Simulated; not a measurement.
## TlBr: response to strain

The parent structure is TlBr in the CsCl type structure (space group Pm-3m, No. 221).

```xyz
2
Lattice="4.0532 0.0000 0.0000 0.0000 4.0532 0.0000 0.0000 0.0000 4.0532" Properties=species:S:1:pos:R:3 pbc="T T T"
Tl     0.0000     0.0000     0.0000
Br     2.0266     2.0266     2.0266
```

Cartesian axes are those of the cell as printed.

Strains are applied to the cell and any free atomic positions relax; under biaxial strain the out-of-plane vector relaxes too.

All numbers come from PBE, no spin-orbit coupling.

Notes on the quantities. energy relative to the base: free energy F; in-plane stress: mean in-plane stress (compression positive).

| change | out-of-plane strain | shortest interatomic distance | energy relative to the base | in-plane stress |
|---|---|---|---|---|
| base | – | 3.510 Å | 0 meV/atom | – |
| biaxial strain −2.50 %, plane normal [111], relaxed out of plane | +4.21 % | 3.449 Å | +2.7 meV/atom | +0.5 GPa |
| biaxial strain −1.67 %, plane normal [111], relaxed out of plane | +2.45 % | 3.468 Å | +1.3 meV/atom | +0.4 GPa |
| biaxial strain −1.25 %, plane normal [111], relaxed out of plane | +1.73 % | 3.478 Å | +0.7 meV/atom | +0.3 GPa |
| biaxial strain −0.83 %, plane normal [111], relaxed out of plane | +1.05 % | 3.488 Å | +0.3 meV/atom | +0.2 GPa |
| biaxial strain −0.42 %, plane normal [111], relaxed out of plane | +0.50 % | 3.499 Å | +0.1 meV/atom | +0.1 GPa |
| biaxial strain +0.83 %, plane normal [111], relaxed out of plane | -0.97 % | 3.476 Å | +0.3 meV/atom | -0.2 GPa |
| biaxial strain +1.25 %, plane normal [111], relaxed out of plane | -1.37 % | 3.462 Å | +0.8 meV/atom | -0.3 GPa |
| biaxial strain +1.67 %, plane normal [111], relaxed out of plane | -1.75 % | 3.449 Å | +1.4 meV/atom | -0.4 GPa |
| biaxial strain +2.08 %, plane normal [111], relaxed out of plane | -2.10 % | 3.436 Å | +2.1 meV/atom | -0.5 GPa |

Stability against distortions was not tested.
